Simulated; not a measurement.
A computed series for AlN: response to strain

Consider AlN in the wurtzite structure (space group P6_3mc, No. 186).

```yaml
crystal:
  lattice:
    - [3.11381, 0.00000, 0.00000]
    - [-1.55691, 2.69664, 0.00000]
    - [0.00000, 0.00000, 4.98335]
  atoms:
    - { symbol: Al, position: [0.33333, 0.66667, 0.00000] }
    - { symbol: Al, position: [0.66667, 0.33333, 0.50000] }
    - { symbol: N, position: [0.33333, 0.66667, 0.38200] }
    - { symbol: N, position: [0.66667, 0.33333, 0.88200] }
```

Strains are applied to the cell and any free atomic positions relax.

The values are results of plane-wave PAW DFT at the PBEsol level (unnamed code 420 eV), no spin-orbit coupling, not measurements.

Notes on the quantities. energy relative to the base: free energy F.

```tsv
isotropic strain (%)	energy relative to the base (meV/atom)
0	0.0
0.6	2.1
1.2	8.2
1.8	?
2.4	31.7
3	48.7
```

Task: Fit ΔE = Aε² + Bε³ (ε in %) to the rows shown and predict the withheld row.

Result: Least squares on the printed values gives A = 5.88 and B = -0.16 meV/atom (largest residual 0.0 meV/atom); this predicts 18.1 meV/atom, and the run gives 18.1 meV/atom, in agreement.

No phonon test of stability was made.
